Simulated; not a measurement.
# Li2Se: response to strain

Start from Li2Se in the anti-fluorite structure (space group Fm-3m, No. 225; a = 5.9448 Å). Axes: x, y, z lie along the cube axes.

Strains are applied to the cell and any free atomic positions relax; under biaxial strain the out-of-plane vector relaxes too.

Computed with PBEsol, no spin-orbit coupling.

Notes on the quantities. energy relative to the base: free energy F.

| change | volume per atom | band gap | energy relative to the base |
|---|---|---|---|
| base | 17.51 Å³ | 2.82 eV | 0 meV/atom |
| biaxial strain −2.50 %, plane normal [111], relaxed out of plane | 16.83 Å³ | 2.71 eV | +6.0 meV/atom |
| biaxial strain −1.67 %, plane normal [111], relaxed out of plane | 17.06 Å³ | 2.75 eV | +2.6 meV/atom |
| biaxial strain −1.25 %, plane normal [111], relaxed out of plane | 17.17 Å³ | 2.77 eV | +1.5 meV/atom |
| biaxial strain −0.83 %, plane normal [111], relaxed out of plane | 17.28 Å³ | 2.79 eV | +0.6 meV/atom |
| biaxial strain −0.42 %, plane normal [111], relaxed out of plane | 17.40 Å³ | 2.80 eV | +0.2 meV/atom |
| biaxial strain +0.42 %, plane normal [111], relaxed out of plane | 17.62 Å³ | 2.80 eV | +0.2 meV/atom |
| biaxial strain +0.83 %, plane normal [111], relaxed out of plane | 17.74 Å³ | 2.79 eV | +0.6 meV/atom |
| biaxial strain +1.25 %, plane normal [111], relaxed out of plane | 17.85 Å³ | 2.78 eV | +1.3 meV/atom |
| biaxial strain +1.67 %, plane normal [111], relaxed out of plane | 17.97 Å³ | 2.77 eV | +2.4 meV/atom |

Stability against distortions was not tested.
